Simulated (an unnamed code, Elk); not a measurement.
An unnamed-code input for a self-consistent single point of ScPb3 (I4/mmm, 4 atoms in the cell) (DFT, LDA (PW92), plane waves, PAW files made with PBE):

Unnamed-code input:
```yaml
crystal:
  lattice:
    - [-2.267300, 2.267300, 5.524685]
    - [2.267300, -2.267300, 5.524685]
    - [2.267300, 2.267300, -5.524685]
  atoms:
    - { symbol: Sc, position: [0.000000, 0.000000, 0.000000] }
    - { symbol: Pb, position: [0.750000, 0.250000, 0.500000] }
    - { symbol: Pb, position: [0.250000, 0.750000, 0.500000] }
    - { symbol: Pb, position: [0.500000, 0.500000, 0.000000] }
basis:
  ecutwfc: 420.0 eV
kpoints:
  mp_grid:
    grid: [7, 7, 7]
hamiltonian:
  xc: lda
  pseudopotentials:
    paw: { folder: ./paw }
    kind: paw
scf:
  occupations:
    method: gaussian
    width: 0.05 eV
output:
  forces: true
  eigenvalues: true
  stress: true
```

Q: Give the Elk input for the same structure, mesh, smearing and functional.

A: This is the input that was run; spellings and numerical settings could be chosen otherwise.

```
tasks
  0

xctype
  3

rgkmax
  8.0

gmaxvr
  14.0

nxlo
  2

lorbcnd
  .true.

lmaxi
  2

stype
  0

swidth
  0.00183747

scale
  1.889726125

avec
   -2.2673000000    2.2673000000    5.5246850000
    2.2673000000   -2.2673000000    5.5246850000
    2.2673000000    2.2673000000   -5.5246850000

atoms
  2   : nspecies
  'Sc.in'   : spfname
  1   : natoms; atposl, bfcmt below
  0.0000000000  0.0000000000  0.0000000000    0.0 0.0 0.0
  'Pb.in'   : spfname
  3   : natoms; atposl, bfcmt below
  0.7500000000  0.2500000000  0.5000000000    0.0 0.0 0.0
  0.2500000000  0.7500000000  0.5000000000    0.0 0.0 0.0
  0.5000000000  0.5000000000  0.0000000000    0.0 0.0 0.0

ngridk
  7 7 7
```

Basis settings and potentials, where a program has them, do not carry over. This input uses DFT, LDA (PW92), all-electron FP-LAPW, Elk's shipped species files, APW+lo basis with extra local orbitals. LDA parametrisations can differ slightly between programs.

The starting cell comes from a database of computed structures (which also holds hypothetical and non-ambient phases and stackings), without a prior relaxation at this level.
